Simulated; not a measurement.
**A computed series for BN: response to strain**

Consider BN in the wurtzite structure (space group P6_3mc, No. 186; a = 2.541 Å, c = 4.203 Å). Axes: x lies along a and z along c of the hexagonal cell.

The cell is stretched along x with all other cell strains held at zero, and any free atomic positions relax.

Computed with PBEsol, no spin-orbit coupling.

Notes on the quantities. pressure: mean of the normal stresses, compression positive.

| variant | electron mass | band gap | gap character | pressure |
|---|---|---|---|---|
| base | 0.30 mₑ along c, 0.50 mₑ across (at K) | 4.96 eV | – | 0.00 GPa |
| uniaxial strain ε_xx = +0.60 % | 0.30 mₑ along z, 0.50 mₑ across | 4.97 eV | indirect, Γ → C₀ | -2.26 GPa |
| uniaxial strain ε_xx = +1.20 % | – | 4.97 eV | indirect, Γ → Σ₀ | -4.44 GPa |
| uniaxial strain ε_xx = +1.80 % | 0.31 mₑ along z, 0.53 mₑ across | 4.97 eV | indirect, Γ → C₀ | -6.54 GPa |
| uniaxial strain ε_xx = +2.40 % | 0.30 mₑ along z, 0.51 mₑ across | 4.98 eV | indirect, Γ → C₀ | [?] |
| uniaxial strain ε_xx = +3.00 % | 0.30 mₑ along z, 0.53 mₑ across | 4.98 eV | indirect, Γ → C₀ | -10.50 GPa |

Task: Fill in the withheld entries from the trend.

Result: 
- uniaxial strain ε_xx = +2.40 %, pressure: -8.56 GPa

Effective masses come from finite differences of ±0.01 Å⁻¹. Those across z scatter between 0.50 and 0.53 mₑ without following the strain smoothly, so their small changes are no trend. Stability against distortions was not tested. Labels are those of the standard path for the cell's own space group. C₀ and Σ₀ are equivalent corners of the strained cell's zone and correspond to K of the unstrained one, so the change of label is no change of valley.
